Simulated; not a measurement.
CdTe under load (space group I-4m2), r2SCAN with spin-orbit coupling, rigid bands run with an electronic-structure code. Condition of this run: uniaxial stress along [001] of 1.5 GPa (compression positive) (the target of the relaxation). Band gap 0.90 eV, N_c = 7.24e17 cm⁻³ and N_v = 4.61e18 cm⁻³ at 300 K, conductivity masses along z (a = (0.00, 3.35, 2.98) Å; b = (3.35, 0.00, 2.98) Å; c = (3.35, 3.35, 0.00) Å) of 0.0970 mₑ (electrons) and 0.194 mₑ (holes). Take k_BT = 0.02585 eV.

Question: What built-in voltage has an abrupt junction with N_A = 1e17 and N_D = 1e17 cm⁻³, all dopants ionised?

Answer: V_bi = E_g/e − (k_BT/e) ln(N_c N_v/(N_A N_D)) = 0.90 − 0.02585 × 5.81 = 0.75 V, for the computed gap.

Question: What thermal injection velocity √(2k_BT/πm) limits a ballistic channel along the direction named?

Answer: 1.73e7 cm/s for electrons and 1.22e7 cm/s for holes, a ratio of √(m_h/m_e) = 1.41, for dilute carriers.

Question: A film of it is 5 nm thick, with its normal along the direction named. Estimate the confinement energies in an infinite well.

Answer: ħ²π²/(2m t²) = 0.376 eV·nm²/(m/mₑ × t²) gives 155 meV for electrons and 77.5 meV for holes, so the gap would widen to about 1.13 eV. Finite barriers and nonparabolic bands lower this, and where several valleys or bands share the same edge energy (the stress splits the valence bands here) the heaviest mass along the normal sets the lowest level, not this average.

Rigid bands with the computed gap; masses take one relaxation time for all states. Geometry: cell and atoms relaxed with PBEsol.
